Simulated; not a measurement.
**ZnSnP2: response to strain**

Start from ZnSnP2 in the chalcopyrite structure (space group I-42d, No. 122).

```xyz
8
Lattice="-2.8252 2.8252 5.6627 2.8252 -2.8252 5.6627 2.8252 2.8252 -5.6627" Properties=species:S:1:pos:R:3 pbc="T T T"
Zn     0.0000     2.8252     2.8313
Zn     0.0000     0.0000     0.0000
Sn     2.8252     0.0000     2.8313
Sn     0.0000     0.0000     5.6627
P      1.4126     1.2897    -1.4157
P      1.4126     1.5355     4.2470
P      1.5355    -1.4126     7.0784
P      1.2897     4.2377     1.4157
```

Cartesian axes are those of the cell as printed.

Strains are applied to the cell and any free atomic positions relax; under biaxial strain the out-of-plane vector relaxes too.

Levels (PAW): r2SCAN (500 eV, no SOC); HSE06 (420 eV, no SOC).

Band gaps by level, all at the geometries relaxed with r2SCAN:

| case | r2SCAN | HSE06 |
|---|---|---|
| base | 1.25 eV | 1.68 eV |
| biaxial strain −4.55 %, plane normal [001], relaxed out of plane | 1.08 eV | 1.49 eV |
| strain tensor (xx, yy, zz, yz, xz, xy) = (+0.60, +0.50, −1.82, −1.50, +0.58, −1.07) % | 1.11 eV | 1.54 eV |
| strain tensor (xx, yy, zz, yz, xz, xy) = (−1.32, +0.64, +0.14, −0.39, −0.96, +0.77) % | 1.14 eV | 1.57 eV |

Single points use the geometry relaxed with r2SCAN. The hybrid gap comes from the SCF mesh plus the semilocal run's edge points and a few special points and is an upper bound. Whether these cells are dynamically stable was not tested.
